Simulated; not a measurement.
Ir, response to strain

The parent structure is Ir in the fcc (Cu type) structure (space group Fm-3m, No. 225; a = 3.871 Å; relaxed with 0.1 eV smearing). Axes: x, y, z lie along the cube axes.

Strains are applied to the cell and any free atomic positions relax.

Method: PBE (PAW; 420 eV plane waves; no SOC), earlier PAW set.

Candidates:
(a) isotropic strain +3.37 %
(b) uniaxial strain ε_zz = +3.58 %
(c) tensor shear ε_xz = +0.53 %
(d) uniaxial strain ε_xx = +5.96 %

Notes on the quantities. energy relative to the base: free energy F.

Q: Order them by energy relative to the base, highest first.

A: (a) isotropic strain +3.37 % (+140 meV/atom), (d) uniaxial strain ε_xx = +5.96 % (+82 meV/atom), (b) uniaxial strain ε_zz = +3.58 % (+31 meV/atom), (c) tensor shear ε_xz = +0.53 % (+1.3 meV/atom)

Whether these cells are dynamically stable was not tested. All final runs are without spin polarisation.
